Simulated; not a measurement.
Base system: BeO in the wurtzite structure (space group P6_3mc, No. 186).

```
CELL_PARAMETERS angstrom
      2.71181     0.00000     0.00000
     -1.35591     2.34850     0.00000
      0.00000     0.00000     4.40456
ATOMIC_POSITIONS crystal
  Be 0.66667 0.33333 0.00149
  Be 0.33333 0.66667 0.50149
  O  0.66667 0.33333 0.62371
  O  0.33333 0.66667 0.12371
```

Cartesian axes are those of the cell as printed.

Method: PBE, scalar-relativistic without spin-orbit coupling.

Strains are applied to the cell and any free atomic positions relax; under biaxial strain the out-of-plane vector relaxes too.

One change was made to it. Results:

```csv
quantity,base,after
shortest interatomic distance,1.656 Å,1.661 Å
band gap,7.45 eV,7.03 eV
```

Problem. What was done to the base?
A) isotropic strain −5.68 %
B) biaxial strain −0.37 %, plane normal [001], relaxed out of plane
C) strain tensor (xx, yy, zz, yz, xz, xy) = (+0.55, −1.83, +1.37, −0.29, +0.07, +1.62) %
D) biaxial strain +2.09 %, plane normal [001], relaxed out of plane
E) uniaxial strain ε_xx = +2.05 %

Solution. D, biaxial strain +2.09 %, plane normal [001], relaxed out of plane. For comparison, the band gap in the other runs: uniaxial strain ε_xx = +2.05 % gives 7.21 eV; strain tensor (xx, yy, zz, yz, xz, xy) = (+0.55, −1.83, +1.37, −0.29, +0.07, +1.62) % gives 7.26 eV; biaxial strain −0.37 %, plane normal [001], relaxed out of plane gives 7.53 eV; isotropic strain −5.68 % gives 9.32 eV.

No phonon test of stability was made.
